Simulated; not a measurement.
Start of a relaxation of Pb-slab on GaS (a run towards one local minimum of the spacing) (facing atoms over hollows or bridges; layers strained to one cell):

```
CELL_PARAMETERS angstrom
      3.59134     0.00000     0.00000
     -1.79567     3.11019     0.00000
      0.00000     0.00000    34.13100
ATOMIC_POSITIONS crystal
  S  0.66667 0.33333 0.26369
  Ga 0.33333 0.66667 0.29563
  Ga 0.33333 0.66667 0.36770
  S  0.66667 0.33333 0.39964
  Pb 0.00000 0.00000 0.48460
  Pb 0.66667 0.33333 0.56851
  Pb 0.33333 0.66667 0.65241
  Pb 0.00000 0.00000 0.73631
```

These are PBE+D3(BJ) (plane waves to 420 eV, PAW) values and carry that method's errors. Spin–orbit coupling is left out. Its k-point mesh 15×15×1, Fermi–Dirac width 0.05 eV. A dipole correction is on.

Held fixed: the whole cell; x and y of atoms 7, 8 are held; free forces relaxed under 0.012 eV/Å.

### Question
What does it relax into, and how much energy is released?

### Answer
The energy falls by 0.047 eV, and the end has space group P3m1, which the start had and the run cannot lower; the largest move of an atom within the cell is 0.242 Å (Pb5).

```
CELL_PARAMETERS angstrom
      3.59134     0.00000     0.00000
     -1.79567     3.11019     0.00000
      0.00000     0.00000    34.13100
ATOMIC_POSITIONS crystal
  S  0.66667 0.33333 0.26033
  Ga 0.33333 0.66667 0.29232
  Ga 0.33333 0.66667 0.36405
  S  0.66667 0.33333 0.39634
  Pb 0.00000 0.00000 0.49170
  Pb 0.66667 0.33333 0.57190
  Pb 0.33333 0.66667 0.65536
  Pb 0.00000 0.00000 0.73648
```
